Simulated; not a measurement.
# rock-salt HfN (0 0 1) on 3C silicon carbide (0 0 1) (film strained to the substrate, faces as cut)

A periodic stack without vacuum, rock-salt HfN (0 0 1) on 3C silicon carbide (0 0 1) (film strained to the substrate, faces as cut): substrate slab C5Si6, film Hf4N4, surface cells [[1, 0], [1, 1]] and [[1, 0], [1, 1]], film strained by -3.7 and -3.7 %, faces Si/Si and HfN/HfN as cut (like faces can put a slab off its formula).

The start was prepared with a machine-learned potential, and the result is one local minimum, with the in-plane cell held and forces under 0.04 eV/Å; the film can end far from its bulk form.

Method: PBE (plane waves to 420 eV, PAW). Spin–orbit coupling is left out; the runs are not spin-polarised; PBE gaps are too small against experiment. Its k-point mesh 10×10×1, Fermi–Dirac width 0.05 eV.

interface area: 9.6 Å²
period: 23.48 Å
gaps between the outermost planes at the two interfaces: 2.78 and 2.40 Å
Hf–Si contacts across the interfaces within 1.22 times the sum of covalent radii: 3, mean 2.83 Å
hole barrier (PBE): 0.93 eV
electron barrier (PBE): 0.44 eV

```yaml
crystal:
  lattice:
    - [3.09677, -0.00032, 0.07989]
    - [-0.00244, 3.09490, 0.11825]
    - [-0.71811, 0.62267, 23.51364]
  atoms:
    - { symbol: C, position: [0.14163, 0.56585, 0.10565] }
    - { symbol: C, position: [0.14812, 0.47346, 0.29203] }
    - { symbol: C, position: [0.64484, 0.01969, 0.19880] }
    - { symbol: C, position: [0.15496, 0.38110, 0.47844] }
    - { symbol: C, position: [0.65147, 0.92725, 0.38523] }
    - { symbol: Si, position: [0.14317, 0.04292, 0.15220] }
    - { symbol: Si, position: [0.64010, 0.58959, 0.05863] }
    - { symbol: Si, position: [0.14976, 0.95054, 0.33858] }
    - { symbol: Si, position: [0.64643, 0.49672, 0.24540] }
    - { symbol: Si, position: [0.15526, 0.85771, 0.52542] }
    - { symbol: Si, position: [0.65309, 0.40434, 0.43175] }
    - { symbol: Hf, position: [0.62591, 0.24235, 0.74686] }
    - { symbol: Hf, position: [0.12184, 0.79397, 0.64372] }
    - { symbol: Hf, position: [0.63630, 0.14252, 0.95663] }
    - { symbol: Hf, position: [0.13236, 0.69668, 0.84626] }
    - { symbol: N, position: [0.12591, 0.74363, 0.74428] }
    - { symbol: N, position: [0.62265, 0.29083, 0.65039] }
    - { symbol: N, position: [0.13562, 0.65125, 0.93897] }
    - { symbol: N, position: [0.63238, 0.19527, 0.84905] }
```
